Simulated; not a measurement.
Worked example: self-consistent single point of Sr (P6_3/mmc, 2 atoms in the cell) in the unnamed code.

Computed with PBEsol with spin-orbit coupling, PAW files made with PBE (plane waves; the unnamed code).

```xyz
2
Lattice="4.2586 0.0000 0.0000 -2.1293 3.6881 0.0000 0.0000 0.0000 6.9748" Properties=species:S:1:pos:R:3 pbc="T T T"
Sr     0.0000     2.4587     1.7437
Sr     2.1293     1.2294     5.2311
```

Reference input (self-consistent single point, DFT, PBEsol, plane waves, PAW files made with PBE): kpoints.mp_grid.grid = 12 12 7; hamiltonian.xc = pbesol; hamiltonian.pseudopotentials = {kind: paw} (the program's default PAW files); scf.occupations.method = gaussian; scf.occupations.width = 0.272 eV. This run's input differs from it in these lines:

Unnamed-code input:
```diff
@@ -12,3 +12,6 @@
   xc: pbesol
-  pseudopotentials: { paw: { folder: ./paw }, kind: paw }
+  pseudopotentials: { paw: { folder: ./paw }, kind: paw_fr }
+magnetization:
+  noncollinear: true
+  spin_orbit: true
 scf:
```

Output (repeated stretches shortened):

```
SCF iter   1: F=—  HF=-6985.684051 eV  |F-HF|=—  |Δ(HF+E_count)|=         —  Δρ=4.22e-3  dr2=2.52e-2  dr2_m=0.00e0 (ungated)  ethr=3.10e-3  |M|=0.00e0 ∫|m|=0.00e0 μB  |m|>n=0.0e0 m-floor=0.0e0 τ_xc=0.0e0  β_m=0.30  ⟨swp⟩=12.0  Hψ=7029  notcnv=0
all-band conjugate gradients solve this SCF's bands
preconditioner: auto → Kerker (q_TF=auto, 2.055 Å⁻¹)
spin=Noncollinear: Kerker preconditioning applied to the charge; magnetization (m_x, m_y, m_z) channels mix plain (no charge-response kernel on spin).
   [... lines left out ...]
SCF iter   6: F=—  HF=-6985.692721 eV  |F-HF|=—  |Δ(HF+E_count)|=   5.14e-8  Δρ=1.82e-5  dr2=3.68e-7  dr2_m=0.00e0 (ungated)  ethr=1.68e-8  |M|=0.00e0 ∫|m|=0.00e0 μB  |m|>n=0.0e0 m-floor=0.0e0 τ_xc=0.0e0  β_m=0.97  ⟨swp⟩=2.8  Hψ=1940  notcnv=0  defer=2
SCF iter   7: F=-6985.692721 eV  HF=-6985.692721 eV  |F-HF|=1.21e-9  |Δ(HF+E_count)|=   6.92e-8  Δρ=2.50e-6  dr2=1.38e-8  dr2_m=0.00e0 (ungated)  ethr=5.00e-10  |M|=0.00e0 ∫|m|=0.00e0 μB  |m|>n=0.0e0 m-floor=0.0e0 τ_xc=0.0e0  ⟨swp⟩=13.6  Hψ=7984  notcnv=0
SCF 1 converged in 7 iterations: F = -6985.692721 eV  dr2 = 1.38e-8
Magnetization: |M| = 0.0000 μB,  M = (+0.0000, +0.0000, +0.0000) μB
Absolute magnetization: 0.0000 μB (∫|m|)
  site 0: m = (+0.0000, +0.0000, +0.0000) μB, |m| = 0.0000 μB  (R = 1.76 Å)
  site 1: m = (+0.0000, +0.0000, +0.0000) μB, |m| = 0.0000 μB  (R = 1.76 Å)
Free energy (F): -6985.692721 eV
Internal energy: -6985.590654 eV  (E = F + TS)
E sigma→0 (E₀):  -6985.641687 eV
Entropy (-TS):   -0.102068 eV (-51.034 meV/atom)
Fermi energy:    5.005736 eV
--- Forces (eV/Å), atoms counted from 1 ---
  atom   1  Sr     0.00000000    -0.00000000     0.00000000
  atom   2  Sr     0.00000000     0.00000000     0.00000000
--- Stress (GPa, compression-positive) ---
       -0.507899       0.000000       0.000000
       -0.000000      -0.507899       0.000000
        0.000000       0.000000      -0.498340
  P = ⅓ Tr σ = -0.5047 GPa (-5.047 kbar)
  The stress holds the Pulay correction. Without it, at fixed plane waves, as pw.x and ABINIT print it: P = -0.5124 GPa
```

The run converged in 7 iterations. Against the reference run the pressure stays at -0.50 GPa.

The starting cell comes from a database of computed structures (which also holds hypothetical and non-ambient phases and stackings), without a prior relaxation at this level. Its lattice was rescaled by a random factor within 2.5 % of one. The unnamed code's pressure includes its estimate of the finite-basis (Pulay) stress.
